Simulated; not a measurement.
**metastable alpha cristobalite: the defect Sb on the Si site**

Level of theory: PBE, PAW (plane waves to 420 eV). The supercell holds 96 host sites (2×2×2 repeats of a cell of 12 atoms), with a 2×2×2 shifted k-point sampling for the final energies. Site at the start: the Si site. Energies of charged states are corrected for periodic images (point charge plus alignment at distant sites). Dielectric constants: PBE linear response of the host. Host gap at this level: 5.51 eV. A cell of this size leaves errors of a few tenths of an eV. PBE underestimates the host's gap, which shifts levels and can delocalise carriers. Spin–orbit coupling is left out, which matters for these heavy elements. Each state is the lowest found from its start.

Formation energies E_f are given with the Fermi level at the valence-band maximum. Chemical conditions: O-rich (Δμ(Si) = -8.35 eV, Δμ(Sb) = -3.92 eV, bounded by SbO2 (C2/c); only phases computed here count, gases as isolated molecules at 0 K). Reference phases: Sb: rhombohedral Sb, Si: silicon.

Charges with a result: +1, 0, −1. Others weren't obtained, and one of them could lie lower, also by skipping a charge.

```csv
charge,moment (μB),largest move off a lattice site (Å),image correction with alignment (eV),"E_f, O-rich (eV)"
+1,not spin-polarised,0.38,0.55,0.17
0,1.0,0.67,0.00,1.92
−1,not spin-polarised,0.87,0.23,4.59
```

Transition levels above the valence-band maximum: ε(+1/0) = 1.75 eV; ε(0/−1) = 2.68 eV. On the lower envelope of the bound states, inside the gap: (+1/0) at 1.75 eV; (0/−1) at 2.68 eV.

Flagged in the runs: a doubtful potential alignment, a host whose relaxation on this sampling wasn't shown to rest, a strain field that reaches the edge of the cell.

All states together cost about 3 core-hours (a rough figure).
